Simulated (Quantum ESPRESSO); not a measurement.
# Several settings converged on AgCl (I4mm, 2 atoms in the cell)

```
AgCl
1.0
    0.00000     2.76112     2.76112
    2.76112     0.00000     2.76112
    2.76112     2.76112     0.00000
Ag Cl
1 1
Direct
  0.00905   0.00905   0.99095
  0.50000   0.50000   0.50000
```

Base method: PBE, SSSP 1.1.2 efficiency (PBE) pseudopotentials (plane waves; Quantum ESPRESSO).

Base settings: ecutwfc = 60 Ry; ecutrho = 480 Ry; occupations = smearing; smearing = fd; degauss = 0.00147 Ry; potentials = {Ag: Ag_ONCV_PBE-1.0.oncvpsp.upf, Cl: cl_pbe_v1.4.uspp.F.UPF}; K_POINTS = automatic 4 4 4 0 0 0; conv_thr = 1e-10 Ry; mixing_beta = 0.3.

The count of work is k-points × plane waves × bands × iterations; it is no time. Core times come from one kind of shared machine, to one figure; runs under 30 s give none.

**Shifted k-point meshes**

Shifted meshes do not hold Γ, so a gap read on them misses any band edge there.

Only quantities that move along the ladder and can be compared are tabulated.

```tsv
K_POINTS	free energy less the last step's (meV/atom)	gap on the mesh (eV)	count of work / last	core time / last (rough)
automatic 2 2 2 1 1 1	13.58	3.807	0.0025	–
automatic 4 4 4 1 1 1	0.02	1.913	0.018	0.04
automatic 6 6 6 1 1 1	0.00	1.425	0.058	0.1
automatic 8 8 8 1 1 1	0.00	1.235	0.13	0.2
automatic 10 10 10 1 1 1	0.00	1.144	0.25	0.4
automatic 12 12 12 1 1 1	0.00	1.093	0.43	0.5
automatic 15 15 15 1 1 1	0.00	1.034	0.83	1
automatic 16 16 16 1 1 1	0.00	1.041	1.0	1
```

Coarsest K_POINTS that holds the free energy within 5 meV/atom of the last step, with all finer ones: automatic 4 4 4 1 1 1, at 0.018 of the last step's count of work and about 0.04 of the last step's time; the step before is off by 14 meV/atom.

The gap on the mesh falls steadily as the mesh gets finer, but for a small rise at the last step. It settles far more slowly than the free energy, since the points only creep closer to the band edge at Γ.

**The width of Fermi-Dirac smearing**

The mesh stays at the base's, so the ladder's end is converged at best in this setting alone.

Only quantities that move along the ladder and can be compared are tabulated.

| degauss | free energy less the last step's (meV/atom) | pressure (GPa) |
|---|---|---|
| 0.073499 Ry | -331.73 | 5.19 |
| 0.036749 Ry | -31.37 | 2.61 |
| 0.0147 Ry | -1.97 | 2.43 |
| 0.0073499 Ry | 0.00 | 2.43 |

Widest degauss that holds the pressure within 0.05 GPa of the last step, with all finer ones: 0.0147 Ry; the step before is off by 0.18 GPa.

Widest degauss that holds the free energy within 5 meV/atom of the last step, with all finer ones: 0.0147 Ry; the step before is off by 31 meV/atom.

On the base run: the starting cell has typed, rounded lattice constants, without a prior relaxation at this level. Its lattice was rescaled by up to half a per cent. One atom was moved a little off its site on purpose.
